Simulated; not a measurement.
Input:

End structure of H on the (111) surface of germanium (2x2 Ge adatom at T4; a constructed slab, bottom: 4 H on 4 bottom sites), one in a cell of 57 Å², started at the site 'top Ge #2':

```
CELL_PARAMETERS angstrom
      8.14587     0.00000     0.00000
     -4.07294     7.05453     0.00000
      0.00000     0.00000    33.50000
ATOMIC_POSITIONS crystal
  Ge 0.00000 0.00000 0.33721
  Ge 0.50000 0.00000 0.33721
  Ge 0.00000 0.50000 0.33721
  Ge 0.50000 0.50000 0.33721
  Ge 0.16667 0.33333 0.36203
  Ge 0.66667 0.33333 0.36203
  Ge 0.16667 0.83333 0.36203
  Ge 0.66667 0.83333 0.36203
  Ge 0.16726 0.33274 0.43637
  Ge 0.66549 0.33274 0.43637
  Ge 0.16726 0.83451 0.43637
  Ge 0.66667 0.83333 0.43505
  Ge 0.33333 0.16667 0.46255
  Ge 0.83183 0.16366 0.46045
  Ge 0.33634 0.66817 0.46045
  Ge 0.83183 0.66817 0.46045
  Ge 0.33333 0.16667 0.53733
  Ge 0.82855 0.15709 0.53500
  Ge 0.34291 0.67145 0.53500
  Ge 0.82855 0.67145 0.53500
  Ge 0.00180 0.00090 0.56306
  Ge 0.49910 0.00090 0.56306
  Ge 0.00000 0.50000 0.54989
  Ge 0.49910 0.49820 0.56306
  Ge 0.00020 0.00010 0.63872
  Ge 0.49990 0.00010 0.63872
  Ge 0.00000 0.50000 0.62273
  Ge 0.49990 0.49980 0.63872
  Ge 0.15552 0.34448 0.66007
  Ge 0.68896 0.34448 0.66007
  Ge 0.15552 0.81104 0.66007
  Ge 0.66667 0.83333 0.66071
  H  0.00082 0.00041 0.29069
  H  0.49959 0.00041 0.29069
  H  0.00000 0.50000 0.29070
  H  0.49959 0.49918 0.29069
  Ge 0.00000 0.50000 0.70652
  H  0.66667 0.83333 0.70722
```

Model: 38-atom slab, 13.7 Å thick at the start with caps and adatoms under the adsorbate (thin: gaps and levels are the slab's own), 3x3x1 mesh, Fermi-Dirac 0.01 eV, dipole correction, single point; on the structure that PBE left under its start's symmetry; spin-polarised, ending with about 0.8 μB a cell, a value that depends on the mesh; orders that need a larger cell were not tried, no spin-orbit, no U, no dispersion correction. The slab shows no gap over 0.04 eV on its mesh. The program's check for a lower electronic state was not made. At the end it is bonded to Ge. In PBE it is, or lies within 0.03 eV of, the lowest of the starts that converged; the order may differ at this level.

A negative adsorption energy means that the adsorbate is more stable on the surface than in its reference.

Question: Give the work function of the top face at the level r2SCAN, at the PBE geometry and the start's symmetry.

Answer: 4.41 eV

Question: Give the change of the work function at the level r2SCAN, at the PBE geometry and the start's symmetry.

Answer: -0.16 eV

Question: What adsorption energy against ½ H2(g) at the same level does r2SCAN, at the PBE geometry and the start's symmetry give?

Answer: -0.50 eV

Question: Predict the change of the step from the bottom to the top vacuum level, against the clean slab from r2SCAN, at the PBE geometry and the start's symmetry.

Answer: -0.29 eV
